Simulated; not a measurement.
Take Pd in the fcc (Cu type) structure (space group Fm-3m, No. 225; a = 3.9455 Å; relaxed with 0.1 eV smearing) as the base. Axes: x, y, z lie along the cube axes.

Structures relaxed with PBE (PAW, spin-orbit coupling left out).

Base:

Simulated powder pattern, Co Kα, λ = 1.79026 Å (kinematic, ideal powder, no thermal factors, no anomalous dispersion; the 14 strongest lines at most, above 2 %, up to 2θ = 90°):

| 2θ (°) | I/Imax (%) | hkl |
|---|---|---|
| 46.28 | 100 | (111) |
| 53.97 | 47 | (200) |
| 79.84 | 30 | (220) |

After one change:

Simulated powder pattern, Co Kα, λ = 1.79026 Å (kinematic, ideal powder, no thermal factors, no anomalous dispersion; the 14 strongest lines at most, above 2 %, up to 2θ = 90°):

| 2θ (°) | I/Imax (%) |
|---|---|
| 46.49 | 100 |
| 52.32 | 18 |
| 55.16 | 30 |
| 79.48 | 20 |
| 81.81 | 9.5 |

Problem. Which change produced these results?
A) biaxial strain −1.50 %, plane normal [001], relaxed out of plane
B) biaxial strain +0.50 %, plane normal [001], relaxed out of plane
C) biaxial strain +1.50 %, plane normal [001], relaxed out of plane
D) biaxial strain −2.00 %, plane normal [001], relaxed out of plane

Solution. D, biaxial strain −2.00 %, plane normal [001], relaxed out of plane. Its volume per atom is 15.18 Å³ against 15.35 Å³, and its space group is I4/mmm (No. 139).

Whether these cells are dynamically stable was not tested. The final runs are not spin-polarised.
